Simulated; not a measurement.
The reference is a hypothetical YTaN₃ crystal, made by putting these elements on the sites of a known structure type (space group R3c, No. 161; run as a ferromagnet with 1.7 μB per cell, sensitive to the mesh).

```
CELL_PARAMETERS angstrom
      2.81621     1.62594     4.74003
     -2.81621     1.62594     4.74003
      0.00000    -3.25188     4.74003
ATOMIC_POSITIONS crystal
  Y  0.72790 0.72790 0.72790
  Y  0.22790 0.22790 0.22790
  Ta 0.49919 0.49919 0.49919
  Ta 0.99919 0.99919 0.99919
  N  0.66783 0.27420 0.84920
  N  0.84920 0.66783 0.27420
  N  0.27420 0.84920 0.66783
  N  0.34920 0.77420 0.16783
  N  0.77420 0.16783 0.34920
  N  0.16783 0.34920 0.77420
```

Cartesian axes are those of the cell as printed.

Computed with DFT with PBE, PAW potentials and a 420 eV plane-wave cutoff, without spin-orbit coupling.

Before the change:

| Quantity | Value |
|---|---|
| Shortest interatomic distance | 2.007 Å |

It is then changed as follows: uniaxial stress, 5 GPa tension along z, with the cell and atoms free to relax against it.

### Question
What happens to the energy relative to the base?

### Answer
The energy rises by 7.3 meV/atom.

### Question
Estimate the effect on the shortest interatomic distance.

### Answer
The shortest interatomic distance shrinks by 0.0027 Å, from 2.007 Å to 2.005 Å.

Other magnetic orders, which may lie lower in energy, were not ruled out. Without a gap, meshes like the base's 10×10×10 leave anisotropic stresses uncertain by several tenths of a GPa, and small strain energies with them. Load acts through the strain it causes; cell and atoms are relaxed under it. Beyond what the load breaks, stability against distortions was not tested.
